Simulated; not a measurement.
Three (001) junctions of the cubic perovskite type, all on the lattice of SrTiO3.

Plane-wave PAW runs of the program at 420 eV without spin–orbit coupling: superlattices relaxed at PBE give the line-up of the potential, and HSE06 the edges of the strained bulks, on coarser meshes and at the points of PBE's edges. Conduction edges are the lowest valleys, and lattices are PBE's, which mostly lie over measured ones. Materials are held in the type named, stable or not, and symmetry keeps the perovskites untilted and without ferroelectric polarization. SrTiO3 is cubic, while the strain makes BaTiO3 and CaTiO3 tetragonal.

| junction | valence offset (eV) | conduction offset (eV) |
|---|---|---|
| CaTiO3 less BaTiO3 | +0.18 | +0.29 |
| SrTiO3 less CaTiO3 | -0.14 | -0.14 |

**Question.** What does the direct junction give for SrTiO3 less BaTiO3, and how well does transitivity hold?

**Answer.** Valence +0.02 eV and conduction +0.13 eV. The two steps sum to +0.04 eV for the valence edge, so the direct junction departs by -0.02 eV, inside the rough 0.04 eV that the line-ups can be off.
